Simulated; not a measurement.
LaNiO3: O → Se

Consider LaNiO3 (space group R-3c, No. 167; a = 5.4094 Å, c = 12.9432 Å (hexagonal axes); non-magnetic).

The change: every O is replaced by Se; the structure is relaxed again.

The values are results of PBEsol (PAW, no SOC), not measurements. Γ-centred 8×8×8 mesh, Fermi–Dirac width 0.05 eV, for the changed cell.

```
quantity                                 base         changed        shift
-----------------------------  --------------  --------------  -----------
volume per atom                      10.93 Å³        20.70 Å³    +9.762 Å³
density                            7.46 g/cm³      6.97 g/cm³  -0.49 g/cm³
lattice parameter a                   5.409 Å         7.171 Å    +1.7612 Å
c/a ratio                               2.393           1.944      -0.4483
space group                    R-3c (No. 167)  R-3c (No. 167)            –
shortest interatomic distance         1.916 Å         2.448 Å     +0.532 Å
band gap                                 zero            zero            –
```

No phonon test of stability was made. As relaxed here, LaNiSe3 is a hypothetical phase, not in the database extracts checked. Seeded moments were not kept for O → Se and the base. No Hubbard U is applied and the magnetic state is the run's own (LaNiO3 non-magnetic); the starting moments on the two Ni atoms of the cell were parallel; other magnetic orders, such as antiparallel Ni moments in this same cell, were not tried and can change the gap. The final runs are not spin-polarised. LaNiSe3 changed shape or symmetry markedly on relaxing and may have left the parent's structure type.
